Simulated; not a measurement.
Band offsets of ZnSe less ZnS at a (001) junction, both in the zinc blende type on the lattice of ZnS, plain interfaces, from a 6/6 superlattice relaxed at PBE. Every level ran on that geometry; hybrids on coarser meshes.

Levels used, each named beside its values: PBE (plane waves to 420 eV, PAW); r2SCAN (plane waves to 500 eV, PAW); HSE06 (plane waves to 420 eV, PAW); HSE06 with spin-orbit coupling (plane waves to 420 eV, PAW). Geometries and values that name no level are of the first. Values not marked SOC have no spin–orbit coupling; PBE gaps are too small against experiment. Its k-point mesh 6×6×1, Fermi–Dirac width 0.01 eV. HSE06 ran on meshes of its own (5×5×4, 5×5×1, 5×5×3); its edges and gaps are taken over the mesh and over extra points off it, mostly where PBE has its edges.

| level | valence offset (eV) | conduction offset (eV) | alignment |
|---|---|---|---|
| PBE | +0.65 | -0.22 | type I |
| r2SCAN | +0.67 | -0.18 | type I |
| HSE06 edges, PBE line-up | … | … | … |
| HSE06 | … | … | – |
| HSE06+SOC | … | … | … |

Problem. Complete the blanks.

Solution. 
- HSE06 edges, PBE line-up, valence offset (eV): +0.75
- HSE06 edges, PBE line-up, conduction offset (eV): -0.22
- HSE06 edges, PBE line-up, alignment: type I
- HSE06, valence offset (eV): +0.78
- HSE06, conduction offset (eV): -0.19
- HSE06+SOC, valence offset (eV): +0.89
- HSE06+SOC, conduction offset (eV): -0.19
- HSE06+SOC, alignment: type I

Against the last row, PBE's valence offset differs by -0.24 eV and its conduction offset by -0.03 eV (PBE less that row).
